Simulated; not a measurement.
**What Te → W does to BeTe**

Take BeTe in the zinc blende structure (space group F-43m, No. 216; a = 5.604 Å) as the base.

The change: W takes the place of Te on all its sites; the structure is relaxed again.

Level of theory: PBEsol (PAW; 420 eV plane waves; spin-orbit coupling left out). Settings: 16×16×16 k-points, 0.05 eV Fermi–Dirac smearing, for the changed cell.

The volume per atom drops by 6.54 Å³ (22.00 Å³ → 15.46 Å³) and the density increases by 5.203 g/cm³ to 10.36 g/cm³. The lattice parameter a drops by 0.622 Å (5.604 Å → 4.982 Å) and the space group is still F-43m (No. 216). The shortest interatomic distance shrinks by 0.2694 Å, from 2.427 Å to 2.157 Å and the band gap changes from 1.84 eV to zero.

With Te present, leaving out spin-orbit coupling can change the band edges. No phonon test of stability was made. As relaxed here, BeW is a hypothetical phase, not in the database extracts checked. The final runs are not spin-polarised.
